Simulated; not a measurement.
A geometry from early in the relaxation of Cu on the 1x1 (0001) surface of epsilon TaN (cut with top plane 2 Ta), one in a 1x1 cell, started at the site 'hollow Ta'.

Host crystal: epsilon TaN, a metal or without a clear band gap (PBE).

```xyz
21
Lattice="5.2273 0.0000 0.0000 -2.6136 4.5270 0.0000 0.0000 0.0000 28.0000" Properties=species:S:1:pos:R:3 pbc="T T T"
Ta     0.0000     3.0180     9.6539
Ta     2.6136     1.5090     9.6539
N     -1.5889     2.7520    11.0874
N      1.0248     1.7749    11.0874
N      3.1778     0.0000    11.0874
Ta     0.0000     0.0000    11.0460
Ta     0.0000     3.0180    12.5263
Ta     2.6136     1.5090    12.5263
N     -1.5906     2.7550    14.0000
N      1.0230     1.7719    14.0000
N      3.1812     0.0000    14.0000
Ta     0.0000     0.0000    14.0000
Ta     0.0000     3.0180    15.4737
Ta     2.6136     1.5090    15.4737
N     -1.5889     2.7520    16.9126
N      1.0248     1.7749    16.9126
N      3.1778     0.0000    16.9126
Ta     0.0000     0.0000    16.9540
Ta     0.0000     3.0180    18.3461
Ta     2.6136     1.5090    18.3461
Cu    -1.3068     3.7725    21.0661
```

Slab: 21 atoms, 8.7 Å thick at the start under the adsorbate (thin: gaps and levels are the slab's own); k 6x6x1, smearing 0.1 eV, dipole-corrected; one frame; no symmetry held; no spin, no spin-orbit, no U, no dispersion correction.

Task: Which of the free atoms feel forces over three tenths of the largest in PBE, and what are they? Held atoms (counted from 1): 1, 2, 3, 4, 5, 6, 7, 8.

Result: 

| atom | Fx (eV/Å) | Fy | Fz |
|---|---|---|---|
| Cu21 | 0.40 | -0.24 | -1.79 |
| Ta19 | -0.41 | 0.30 | 0.99 |
| Ta20 | -0.04 | -0.01 | 0.72 |
